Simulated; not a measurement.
Consider Au in the fcc (Cu type) structure (space group Fm-3m, No. 225; a = 4.1579 Å; relaxed with 0.1 eV smearing). Axes: x, y, z lie along the cube axes.

Computed with PBE/PAW, spin-orbit coupling left out.

The change: uniaxial strain ε_zz = +1.50 %, all other strain components held at zero, atoms relaxed at fixed cell.

Problem. Predict the stress tensor and what it implies for the stiffness.

Solution. Stress of the strained cell less that of the base (GPa, compression positive):
```
   -1.9     0.0     0.0
    0.0    -1.9     0.0
    0.0     0.0    -2.1
```

Then −Δσ_ii/ε with ε = 0.0150 gives secant stiffness values (nonlinear terms included at this strain): C33 ≈ 143 GPa, C13 ≈ 127 GPa and C23 ≈ 127 GPa.

Whether these cells are dynamically stable was not tested.
